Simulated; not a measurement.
**ZnSe, thickness series**

Base system: ZnSe in the zinc blende structure (space group F-43m, No. 216; a = 5.733 Å). Axes: x, y, z lie along the cube axes.

Free-standing slabs (2 atom(s) a layer) normal to [110] with 15 Å of vacuum; in-plane cell held at bulk.

Computed with PBE, without spin-orbit coupling.

Computed cases, in order: 1 layer; 2 layers; 3 layers; 4 layers; 5 layers; 6 layers; 7 layers.

Between which two neighbouring cases does the gap turn between direct and indirect?

Between 1 layer (1.91 eV, indirect, U → Γ) and 2 layers (2.40 eV, direct at Γ). The whole series: 1 layer: 1.91 eV, indirect, U → Γ; 2 layers: 2.40 eV, direct at Γ; 3 layers: 1.91 eV, direct at Γ; 4 layers: 1.85 eV, direct at Γ; 5 layers: 1.72 eV, direct at Γ; 6 layers: 1.65 eV, direct at Γ; 7 layers: 1.58 eV, direct at Γ.

No phonon test of stability was made. k-point labels follow each cell's own Brillouin zone.
